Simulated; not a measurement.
Start of a relaxation of a hypothetical (Ti,Sn)O2 alloy cell, SnTi3O8. It was built on the polar orthorhombic (Pca2_1) structure and first relaxed with a machine-learned potential, which took it close to the α-PbO2 type, with sixfold-coordinated metals:

```
CELL_PARAMETERS angstrom
      5.65384     0.00000     0.00344
      0.00000     9.32086     0.00000
      0.00667     0.00000    10.05425
ATOMIC_POSITIONS crystal
  Ti 0.57931 0.37746 0.15129
  Ti 0.57670 0.37904 0.64146
  Ti 0.57659 0.86536 0.13946
  Sn 0.57793 0.87140 0.64884
  Ti 0.92089 0.38216 0.39934
  Ti 0.91099 0.37704 0.89354
  Sn 0.92041 0.87147 0.39496
  Ti 0.93587 0.87756 0.89686
  Ti 0.43587 0.12244 0.39686
  Sn 0.42041 0.12853 0.89496
  Ti 0.41099 0.62296 0.39354
  Ti 0.42089 0.61784 0.89934
  Sn 0.07793 0.12860 0.14884
  Ti 0.07659 0.13464 0.63946
  Ti 0.07670 0.62096 0.14146
  Ti 0.07931 0.62254 0.65129
  O  0.87349 0.49083 0.06437
  O  0.87156 0.48764 0.56770
  O  0.85915 0.98197 0.05550
  O  0.86640 0.99579 0.56508
  O  0.62257 0.49229 0.31688
  O  0.62431 0.48425 0.81575
  O  0.63901 0.99421 0.30782
  O  0.65071 0.98387 0.81674
  O  0.15071 0.01613 0.31674
  O  0.13901 0.00579 0.80782
  O  0.12431 0.51575 0.31575
  O  0.12257 0.50771 0.81688
  O  0.36640 0.00421 0.06508
  O  0.35915 0.01803 0.55550
  O  0.37156 0.51236 0.06770
  O  0.37349 0.50917 0.56437
  O  0.37253 0.24446 0.23353
  O  0.37027 0.24234 0.72078
  O  0.37361 0.74091 0.23396
  O  0.35786 0.72736 0.74018
  O  0.13161 0.24517 0.97660
  O  0.11866 0.24437 0.48141
  O  0.12494 0.73588 0.98236
  O  0.14462 0.73301 0.49160
  O  0.64462 0.26699 0.99159
  O  0.62494 0.26412 0.48236
  O  0.61866 0.75563 0.98141
  O  0.63161 0.75483 0.47660
  O  0.85787 0.27264 0.24018
  O  0.87361 0.25909 0.73396
  O  0.87027 0.75766 0.22078
  O  0.87253 0.75554 0.73353
```

The numbers are results of PBE (plane waves to 420 eV, PAW), not measurements. No spin–orbit coupling; the runs are not spin-polarised. Its k-point mesh 4×2×2, Fermi–Dirac width 0.01 eV.

Held fixed: nothing of the cell; free forces relaxed under 0.03 eV/Å.

Q: What does it relax into, and how much energy is released?

A: The energy falls by 0.055 eV per 48-atom cell, uncertain by a few hundredths of an eV because the plane-wave basis changes with the cell. The end has space group Pc, which the start had and the run cannot lower.

```
CELL_PARAMETERS angstrom
      5.64300     0.00000    -0.00056
      0.00000     9.27929     0.00000
     -0.00046     0.00000    10.04006
ATOMIC_POSITIONS crystal
  Ti 0.57712 0.37642 0.15199
  Ti 0.57595 0.37823 0.64175
  Ti 0.57240 0.86492 0.13936
  Sn 0.57576 0.87142 0.64856
  Ti 0.92180 0.38137 0.39954
  Ti 0.91335 0.37878 0.89484
  Sn 0.92253 0.87131 0.39544
  Ti 0.93733 0.87854 0.89717
  Ti 0.43733 0.12146 0.39717
  Sn 0.42253 0.12869 0.89544
  Ti 0.41335 0.62122 0.39484
  Ti 0.42180 0.61863 0.89954
  Sn 0.07576 0.12858 0.14856
  Ti 0.07240 0.13508 0.63936
  Ti 0.07595 0.62177 0.14175
  Ti 0.07712 0.62358 0.65199
  O  0.87250 0.49148 0.06275
  O  0.87022 0.48884 0.56601
  O  0.85762 0.98216 0.05529
  O  0.86623 0.99515 0.56560
  O  0.62630 0.49223 0.31576
  O  0.62599 0.48582 0.81471
  O  0.63774 0.99275 0.30850
  O  0.65077 0.98466 0.81594
  O  0.15077 0.01534 0.31594
  O  0.13774 0.00725 0.80850
  O  0.12599 0.51418 0.31471
  O  0.12630 0.50777 0.81576
  O  0.36623 0.00485 0.06560
  O  0.35762 0.01784 0.55529
  O  0.37022 0.51116 0.06601
  O  0.37250 0.50852 0.56275
  O  0.37091 0.24479 0.23400
  O  0.37030 0.24282 0.72205
  O  0.37147 0.73967 0.23391
  O  0.35609 0.72819 0.73924
  O  0.13169 0.24622 0.97711
  O  0.12216 0.24519 0.48286
  O  0.12801 0.73633 0.98243
  O  0.14576 0.73302 0.49122
  O  0.64576 0.26698 0.99122
  O  0.62801 0.26367 0.48243
  O  0.62216 0.75481 0.98286
  O  0.63169 0.75378 0.47711
  O  0.85609 0.27181 0.23924
  O  0.87147 0.26033 0.73391
  O  0.87030 0.75718 0.22205
  O  0.87091 0.75521 0.73400
```
